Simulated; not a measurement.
Formation energy of the localised charge states of N interstitial in metastable polar orthorhombic ZrO2 (start: void with 2O nearest, no. 1; 96-site cell, 2×2×2 shifted sampling) against the Fermi level, Zr-rich (Δμ(N) = -3.46 eV, bounded by rock-salt ZrN; only phases computed here count, gases as isolated molecules at 0 K). Calculation: PBE, PAW (plane waves to 420 eV).

Charges with a result: +1, 0, −1. Others weren't obtained, and one of them could lie lower, also by skipping a charge. The neutral state was started with a moment of 1 μB, +1 and −1 with none; triplets weren't tried, and one could lower the +1 line and shift its crossing.

Set-up: 96-site cell; 2×2×2 shifted k-points; charged states image-corrected; finite-size errors of tenths of an eV; flagged in the runs: a host whose relaxation on this sampling wasn't shown to rest.

```
E_F − E_VBM (eV)  q = +1  q = 0  q = −1
----------------  ------  -----  ------
0.00                6.88   7.88    9.59
0.42                7.31   7.88    9.16
0.85                7.73   7.88    8.74
1.27                8.16   7.88    8.31
1.70                8.58   7.88    7.89
2.12                9.01   7.88    7.46
2.55                9.43   7.88    7.04
2.98                9.86   7.88    6.61
3.40               10.28   7.88    6.19
```

Crossings of the lowest lines: (+1/0) at 1.00 eV; (0/−1) at 1.70 eV.
